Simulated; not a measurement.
W on the Si site in tetragonal WSi2 (start: the Si site; 54-site cell, 4×4×4 shifted sampling), charge 0. The numbers are results of PBE, PAW (plane waves to 420 eV), not measurements. W-rich here means μ(W) as in bcc W. The competing silicide W5Si3 is left out, though it keeps μ(W) in stable WSi2 below this limit.

```
Item                                        Value
--------------------------------  ---------------
total energy of the defect cell   -219579.4464 eV
total energy of the perfect cell  -209834.2811 eV
μ(Si) in silicon, atoms added −1     -635.8098 eV
μ(W) in bcc W, atoms added +1      -10384.8208 eV
Δμ(Si), W-rich                          -0.510 eV
Δμ(W), W-rich                            0.000 eV
```

Task: Work out the formation energy.

Result: E_f = E(defect) − E(perfect) − Σ n μ = -9745.165 − (-9748.501) = 3.34 eV.
